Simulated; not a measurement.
The program is run on Cs (Im-3m, 1 atom in the cell), and the run fails. The aim is a self-consistent single point with DFT, PBE, plane waves, PAW files.

Cell that was meant: a = 5.4859 Å, b = 5.4859 Å, c = 5.4859 Å, α = 109.47°, β = 109.47°, γ = 109.47°.

Part of the input:

Input:
```yaml
  xc: pbe
  pseudopotentials: { paw: { folder: ./paw }, kind: paw }
scf:
  occupations: { method: fixed }
output:
  forces: true
  eigenvalues: true
```

Output, abridged:

```
Error: inconsistent input (scf.occupations.method, magnetization): a σ = 0 step fill (method: fixed, or a smearing width below the step floor) cannot realise an odd electron count (9) without a locked total moment — the per-k integer fill puts the same N_el/2 bands in each spin channel; set magnetization.spin_polarized: true with magnetization.spin_locking.lock_magnetization: hard and an odd magnetization.initial_magnetization (the unpaired electron then fills one channel), or use a smearing method with a finite width, such as fermi_dirac
```

Q: Read the log: what does the program object to, and what is the fix?

A: The fault is an odd electron count with paired, fixed occupations; here the program stops on it instead of giving results. To fix it, use a smearing of finite width, which suits a metal such as Cs. The program would also accept two spin channels with the total moment locked to an odd value. The program stopped before any SCF iteration.

An input that runs soundly differs in these lines (not the only fix; some lines may just follow from the change or write a value another way):
```diff
-  occupations: { method: fixed }
+  occupations: { method: cold, width: 0.272 }
```

With that input, the run converged in 7 iterations: free energy E − TS (on the zero of these files) -5670.9003 eV; Fermi level (on the code's own zero) 1.85 eV; pressure -0.14 GPa (DFT, PBE, plane waves, PAW files).

On the sound input: the starting cell comes from a database of computed structures (which also holds hypothetical and non-ambient phases and stackings), without a prior relaxation at this level. Its lattice was rescaled by a random factor within 2.5 % of one. The program's pressure includes its estimate of the finite-basis (Pulay) stress.
